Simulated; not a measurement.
Take Cu in the fcc (Cu type) structure (space group Fm-3m, No. 225; relaxed with 0.1 eV smearing) as the base.

```
Cu
1.0
    0.00000     1.75918     1.75918
    1.75918     0.00000     1.75918
    1.75918     1.75918     0.00000
Cu
1
Cartesian
  0.00000   0.00000   0.00000
```

Cartesian axes are those of the cell as printed.

Calculations: LDA, no spin-orbit coupling.

For the base:

```
Item                             Result
-----------------------------  --------
Shortest interatomic distance  248.8 pm
```

It is then changed as follows: biaxial strain −2.50 %, plane normal [111], relaxed out of plane (Cartesian); in-plane vectors clamped, the third vector and the atoms free.

Task: What does the calculation give for the in-plane stress after the change?

Result: The mean in-plane stress (compression positive) is +10.5 GPa.

No phonon test of stability was made. The final runs are not spin-polarised.
